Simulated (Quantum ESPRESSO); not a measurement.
Checking a run of Quantum ESPRESSO on As₂Pt (Pa-3, 12 atoms in the cell). The aim is a self-consistent single point with DFT, PBE, plane waves, SSSP 1.1.2 efficiency (PBE) pseudopotentials.

Cell that was meant: a = 5.8858 Å, b = 5.8858 Å, c = 5.8858 Å, α = 90.00°, β = 90.00°, γ = 90.00°.

Part of the input:

```fortran
   celldm(1) = 11.12251223
   nat = 12
   ntyp = 2
   ecutwfc = 20
   ecutrho = 160
   occupations = 'smearing'
   smearing = 'gaussian'
   degauss = 0.0036749
```

Log, with long lists cut:

```
     G-vector sticks info
     --------------------
     sticks:   dense  smooth     PW     G-vecs:    dense   smooth      PW
   [... lines left out ...]
        k(    2) = (   0.0000000   0.0000000   0.3333333), wk =   0.4444444
        k(    3) = (   0.0000000   0.3333333   0.3333333), wk =   0.8888889
        k(    4) = (   0.3333333   0.3333333   0.3333333), wk =   0.5925926

     Dense  grid:    47089 G-vectors     FFT dimensions: (  48,  48,  48)

     Smooth grid:    16663 G-vectors     FFT dimensions: (  32,  32,  32)

     Initial potential from superposition of free atoms

     starting charge     101.9981, renormalised to     104.0000

     negative rho (up, down):  7.845E-01 0.000E+00
     Self-consistent Calculation

     iteration #  1     ecut=    20.00 Ry     beta= 0.70

     negative rho (up, down):  7.101E-01 0.000E+00

     total energy              =    -980.66906790 Ry
     estimated scf accuracy    <      10.41756072 Ry

     iteration #  2     ecut=    20.00 Ry     beta= 0.70

     negative rho (up, down):  7.680E-01 0.000E+00

     total energy              =    -984.47464971 Ry
     estimated scf accuracy    <      20.33649424 Ry

     iteration #  3     ecut=    20.00 Ry     beta= 0.70

     negative rho (up, down):  7.762E-01 0.000E+00

     total energy              =    -986.79890257 Ry
     estimated scf accuracy    <       0.57625758 Ry

   [... 7 blocks of this kind left out ...]

     iteration # 11     ecut=    20.00 Ry     beta= 0.70

     negative rho (up, down):  7.821E-01 0.000E+00

     total energy              =    -986.99377552 Ry
     estimated scf accuracy    <          4.0E-10 Ry

     iteration # 12     ecut=    20.00 Ry     beta= 0.70

     negative rho (up, down):  7.821E-01 0.000E+00
     End of self-consistent calculation

     the Fermi energy is    13.7934 ev

!    total energy              =    -986.99377552 Ry
     estimated scf accuracy    <          2.4E-12 Ry
     smearing contrib. (-TS)   =      -0.00000000 Ry
     internal energy E=F+TS    =    -986.99377552 Ry

     convergence has been achieved in  12 iterations

     negative rho (up, down):  7.821E-01 0.000E+00

     Forces acting on atoms (cartesian axes, Ry/au):

     atom    1 type  1   force =    -0.00413689   -0.00413689   -0.00413689
     atom    2 type  1   force =     0.00413689    0.00413689    0.00413689
     atom    3 type  1   force =     0.00413689    0.00413689   -0.00413689
     atom    4 type  1   force =    -0.00413689   -0.00413689    0.00413689
   [... lines left out ...]
     Total force =     0.020267     Total SCF correction =     0.000001
   [... lines left out ...]

     negative rho (up, down):  7.821E-01 0.000E+00
          total   stress  (Ry/bohr**3)                   (kbar)     P=     -795.58
  -0.00540821   0.00000000   0.00000000         -795.58        0.00        0.00
   0.00000000  -0.00540821   0.00000000            0.00     -795.58        0.00
   0.00000000   0.00000000  -0.00540821            0.00        0.00     -795.58

   JOB DONE.
```

Is anything amiss in this input, and did it matter?

The run is not sound. The fault is an energy in the wrong unit. A bare number is read in the key's own unit, and eV, Ry (13.6 eV) and Ha (27.2 eV) lie far apart, so the setting ends up far from the one that was meant. To fix it, convert the value to the unit that the key expects. The run converged in 12 iterations without an error; against the sound input the free energy rises by 1.98 eV/atom, the pressure goes from 15.47 to -79.56 GPa, the largest force goes from 0.212 to 0.184 eV/Å and the gap on the mesh goes from 0.816 to 0.775 eV.

An input that runs soundly differs in these lines (not the only fix; some lines may just follow from the change or write a value another way):
```diff
-   ecutwfc = 20
-   ecutrho = 160
+   ecutwfc = 40
+   ecutrho = 320
```

With that input, the run converged in 12 iterations: free energy E − TS -13452.4791 eV; top of the valence band (on the code's own zero) 13.33 eV; gap on the k-point mesh 0.82 eV; pressure 15.47 GPa; largest force (vector length) 0.212 eV/Å (DFT, PBE, plane waves, SSSP 1.1.2 efficiency (PBE) pseudopotentials).

On the sound input: the starting cell comes from a database of computed structures (which also holds hypothetical and non-ambient phases and stackings), without a prior relaxation at this level. Its lattice was rescaled by a random factor within 2.5 % of one. Spin-orbit coupling is off. With a pressure of about 15 GPa the cell is away from its equilibrium volume at this level.
